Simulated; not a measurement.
Defect: Ru-vacancy pair (Ru on one host Cu site, one Cu site vacant) in fcc Cu, neutral cell. The step: a nearby Cu atom hops onto the vacant site (Ru-vacancy distance between ideal sites 2.57 → 3.63 Å); the atom moves 2.49 Å along (0.00, -0.48, 0.49) of the unit cell; the moving atom starts with neighbours 4 Cu at 2.54, 2 Cu at 2.57, 2 Cu at 2.58, 2 Cu at 2.59, Cu at 2.61 Å and ends with 2 Cu at 2.54, 3 Cu at 2.55, 2 Cu at 2.57, 3 Cu at 2.60; Ru at 2.58 Å. DFT values are from the program (plane-wave PAW, 420 eV unless said) in a cell of 32 host sites, spin-restricted, static, with no finite-size correction. Forms of the defect that were not tried may lie lower. The end lies 0.19 eV below the start (PBE, 2×2×2 mesh). Barriers on the 2×2×2 mesh are not converged, as the two PBE rows show. For the PBE band: the saddle point's order was not checked, and it lies on a symmetry element of the cell, where a band can be held.

| Level | Forward barrier (eV) | Cost of the band or of the saddle's single point |
|---|---|---|
| CHGNet universal potential (has no charge state), its own band | 0.42 | - |
| PBE, a 2×2×2 k-point mesh shifted by half a step, band relaxed | 0.56 | around 28 core-minutes (rough) |
| PBE, a 4×4×4 k-point mesh shifted by half a step, same geometries | 0.66 | very roughly 11 core-minutes |
| r2SCAN at 500 eV, a 2×2×2 k-point mesh shifted by half a step, same geometries | … | roughly 6 core-minutes |

Task: Some entries are withheld; supply them.

Result: 
- r2SCAN at 500 eV, a 2×2×2 k-point mesh shifted by half a step, same geometries, Forward barrier (eV): 0.54

The program is an electronic-structure code.
